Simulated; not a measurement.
Base system: BaAg2GeS4 (space group I-42m, No. 121; a = 6.846 Å, c = 8.279 Å). Axes: x, y, z lie along a, b, c of the conventional cell.

It is then changed as follows: uniaxial strain ε_zz = +1.50 %, all other strain components held at zero; the atoms relax in the strained cell.

Computed with an electronic-structure code, PBE, PAW, cutoff 420 eV, spin-orbit coupling left out.

Base, band edges from the VBM (valence, conduction): M 0.00, 1.22; G -0.30, 1.45; R -0.30, 1.45; X -0.77, 1.80; Γ -1.04, 0.55; S₀ -0.16, 1.34; S -0.16, 1.34; N -0.36, 1.85; P -1.29, 1.62 eV.

### Question
Give the band edges at the high-symmetry points of the new zone, measured from its valence-band maximum.

### Answer
| point | valence edge (eV) | conduction edge (eV) |
|---|---|---|
| Γ | -0.99 | 0.59 |
| X | -0.71 | 1.85 |
| P | -1.22 | 1.66 |
| N | -0.31 | 1.89 |
| M | 0.00 | 1.29 |
| S | -0.17 | 1.43 |
| S₀ | -0.17 | 1.43 |
| R | -0.31 | 1.54 |
| G | -0.31 | 1.54 |

The gap is 0.59 eV, indirect, M → Γ.

Stability against distortions was not tested.
